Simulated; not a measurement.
A periodic model of amorphous alumina (Al40O60):

```xyz
100
Lattice="10.3488 -0.0386 -0.1184 -0.0386 10.5830 -0.1297 -0.1184 -0.1297 10.7571" Properties=species:S:1:pos:R:3 pbc="T T T"
Al     8.0819    10.0060     6.4844
Al     8.8036     3.5685     0.4719
Al     0.5179     0.6667     0.8763
Al     3.2772     2.5721     1.5331
Al     8.8010     2.7805     6.5544
Al     8.2637     0.6329     1.5738
Al     2.9271     8.9127     4.8777
Al     0.9138     3.4992     2.4016
Al     4.9950     4.8036     7.1715
Al     6.0527     0.3102     9.0044
Al     4.7623     7.5826     2.8187
Al     3.3736     4.0114     9.2065
Al     6.7178     9.7677     4.1069
Al     9.8964     9.7799     3.7462
Al     9.7738     4.5384     8.6330
Al     9.5104     6.7920    -0.0177
Al     9.9442     7.4441     7.6535
Al     5.9481     1.6331     6.2198
Al     1.1470     9.5791     6.7455
Al     2.2357     6.3472     0.7626
Al     3.3411    10.1381     1.8859
Al     5.7790     4.9578     3.6420
Al     2.5807     5.4053     3.3186
Al     1.3984     8.7988    10.1428
Al     6.6757     6.0624     0.7597
Al     2.2171     6.4669     8.5907
Al     5.9169     1.5281     2.9840
Al     8.8944     3.0651     3.4681
Al     7.9760     5.3454     5.8516
Al     1.0812     1.7180     5.1684
Al     6.1681     9.3307     0.7513
Al     4.6870     8.0414     9.4735
Al     3.2174     0.9916     7.1777
Al     5.5119     7.6916     6.2146
Al     8.6410     9.4037     9.4999
Al     3.9216     3.2664     4.6446
Al     1.0200     2.1244     8.1734
Al     0.2768     6.9308     4.9096
Al     5.7001     3.1782    10.2617
Al     8.0541     7.1426     3.0881
O      7.6859     2.0567     2.6856
O     -0.0764     9.9845    10.0898
O      9.6123     7.9094     3.6197
O      7.5184    10.0654     8.2786
O      1.2851     8.2233     8.2816
O      5.1655     3.2747     6.1160
O      5.2030     4.1275     8.8396
O      7.8551     9.7823     0.2547
O      1.4297     8.0984     5.5625
O      9.2345     4.9443    10.2749
O      6.6553     9.0148     5.8517
O      2.8330     2.0371     5.5499
O      2.6273     9.6652     3.3669
O      8.2707     6.7632     1.3212
O      5.7927     0.7450     4.6480
O      5.6318     5.9993     2.2043
O      1.1565     5.5766     4.3244
O      0.4711     5.8977     8.2296
O      1.6052     4.9977     1.7382
O      6.4230     1.6563    10.0308
O      2.7831     3.4026     3.1389
O      0.1739     2.4012     6.5762
O      4.6392     8.9403     1.6456
O      9.8743    -0.0462     2.2391
O      0.6682    -0.0031     5.2075
O      5.1810     9.7131     9.9338
O      5.4290     3.2044     3.4597
O      7.0259     4.2975     0.4079
O      7.6796     1.4020     6.6558
O      9.4895     3.9955     2.0671
O      2.9886     7.6864     9.9869
O      6.6389     8.2083     3.1780
O      4.1133     5.1188     4.4213
O      6.0284     7.4477    -0.1350
O      4.7968     7.7735     7.7816
O      6.6605    -0.0509     2.3233
O      6.2325     5.9208     6.3956
O      0.8143     7.4467     0.3520
O      1.5271     2.1650     1.2636
O      2.4058     5.2633    10.0124
O      9.3120     6.5863     6.0534
O      9.2238     1.7770     0.5054
O      8.4567     4.3297     7.4165
O      8.3830    10.2214     4.5777
O      3.1716     6.8036     2.3003
O      1.5387     0.4757     7.9030
O      8.9347     7.6118     9.2318
O      2.7394     2.5878     8.3201
O      8.3629     3.6398     5.0498
O     10.2285     2.9105     9.0196
O      4.4377     7.8959     4.6788
O      3.0201     9.9217     6.3066
O      9.6275     9.1651     6.9746
O      4.1223     3.3305     0.1522
O      5.0280     0.8863     7.5784
O      3.3360     5.3315     7.6619
O      4.2542     1.1832     2.0916
O      0.2498     2.5238     3.8270
O      2.0948    10.1779     0.6103
O      7.4313     5.7247     4.0621
```

Computed with PBE, scalar-relativistic without spin-orbit coupling (plane waves to 420 eV, PAW).

Preparation: random packing, a CHGNet melt and quench, and a DFT relaxation. O atoms were pushed apart under 1.9 Å during the dynamics, to hinder bonds among them. The hot cell started wider than the set density and was brought back towards it in steps. It is the lowest in DFT energy of 8 quenches. It is a model cell: composition and starting density were chosen by hand, and all elements were melted together. No dispersion term was used. Its density started from a set value of 2.88 and ended at 2.87 g/cm³. The quench (nominally 140 K/ps over its main leg) was far faster than any real one, so the model tends to hold more defects than a real film. One small periodic cell is one sample of the glass; other quenches scatter about these values. The volume was held where the preparation left it and the shape relaxed, at a PBE pressure of -3.4 GPa (tension). Stress components on the final sampling reach 3.4 GPa.

Neighbours within Al-Al 2.66 Å, Al-O 2.36 Å, O-O 1.58 Å count as bonded. Two cations that share two anions don't count as bonded, nor two that share one unless they lie closer than Al-Al 2.59 Å.

Give the coordination numbers, mean bond lengths and angles.


The mean coordination of Al by anions is 4.47 (22 with 4, 17 with 5, 1 with 6) and the mean coordination of O comes out as 2.98 (5 with 2, 51 with 3, 4 with 4). The mean Al-O bond comes out as 1.852 Å (spread 0.083 Å, 179 counted) and the bond angle at Al is mean 107.6°, spread 21.5°. The bond angle at O comes out as mean 116.9°, spread 17.4°.

List the pairs of like atoms that count as bonded by the rules above.

There are none by these rules.
